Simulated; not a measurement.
# Al₃SiCN₃ (model structure, P3m1, No. 156, 8 atoms in the cell)

These are HSE06 (plane waves, PAW) values and carry that method's errors.

Numerical settings: plane-wave cutoff 460 eV, 9×9×4 k mesh (along the axes of the cell as run), Fermi–Dirac smearing 0.05 eV, scalar-relativistic PAW data made under PBE.

Cell (relaxed with PBEsol):

Space group P3m1 (No. 156); a = b = 3.1265 Å, c = 9.9876 Å, α = β = 90.00°, γ = 120.00°

```
atom  site  symmetry       x       y       z
----  ----  --------  ------  ------  ------
Al      1c       3m.  0.6667  0.3333  0.9994
N       1c       3m.  0.6667  0.3333  0.1950
Al      1a       3m.  0.0000  0.0000  0.2453
N       1a       3m.  0.0000  0.0000  0.4405
Al      1c       3m.  0.6667  0.3333  0.4905
N       1c       3m.  0.6667  0.3333  0.6875
Si      1a       3m.  0.0000  0.0000  0.7616
C       1a       3m.  0.0000  0.0000  0.9346
```

```yaml
band_gap: 1.40 eV (on the SCF k mesh)
```

Note: PBE has no gap here, and a hybrid on a coarse mesh can open a false one; the relaxation could raise the start's symmetry but not lower it, so the cell can be a saddle point; cell and atoms aren't relaxed at this level (largest force component 0.19 eV/Å, pressure -1.9 GPa).

A model structure was made by putting elements into a prototype or built by hand; it is no filed structure, need not be a known phase, and can be a saddle point held by its symmetry.

The program is an electronic-structure code.
